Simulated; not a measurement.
## A computed series for BN: response to strain

Start from BN in the h-BN type structure (space group P6_3/mmc, No. 194; a = 2.506 Å, c = 6.616 Å; layered, stacked along the Cartesian z axis). Axes: x lies along a and z along c of the hexagonal cell.

Strains are applied to the cell and any free atomic positions relax.

Method: PBE-D3(BJ) (PAW; 420 eV plane waves; spin-orbit coupling left out), earlier PAW set.

Candidates:
(a) isotropic strain +3.98 %
(b) uniaxial strain ε_xx = −0.92 %
(c) uniaxial strain ε_zz = −2.46 %

Before the change:

Band gap: 4.24 eV

### Question
Order them by band gap, highest first.

### Answer
(b) uniaxial strain ε_xx = −0.92 % (4.22 eV), (c) uniaxial strain ε_zz = −2.46 % (4.19 eV), (a) isotropic strain +3.98 % (4.08 eV)

Stability against distortions was not tested.
